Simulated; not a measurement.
The parent structure is ScAl3 in the Cu3Au type structure (space group Pm-3m, No. 221; relaxed with 0.1 eV smearing).

```xyz
4
Lattice="4.1067 0.0000 0.0000 0.0000 4.1067 0.0000 0.0000 0.0000 4.1067" Properties=species:S:1:pos:R:3 pbc="T T T"
Al     0.0000     2.0533     2.0533
Al     2.0533     2.0533     0.0000
Al     2.0533     0.0000     2.0533
Sc     0.0000     0.0000     0.0000
```

Cartesian axes are those of the cell as printed.

Calculations: plane-wave PAW DFT at the PBE level (unnamed code 420 eV), no SOC.

Base values:

| Item | Value |
|---|---|
| Shortest interatomic distance | 2.904 Å |
| Pressure | 0.0 GPa |

Now apply this change: a pure shear with ε_yz = ε_zy = 0.0075, atoms relaxed at fixed cell.

### Question
What happens to the energy relative to the base, shortest interatomic distance and pressure?

### Answer
The energy goes up by 0.9 meV/atom; the shortest interatomic distance decreases by 0.022 Å, from 2.904 Å to 2.882 Å; the pressure (mean of the normal stresses, compression positive) stays 0.0 GPa.

The cells carry an imposed strain or load. Stability against distortions was not tested. The final runs are not spin-polarised.
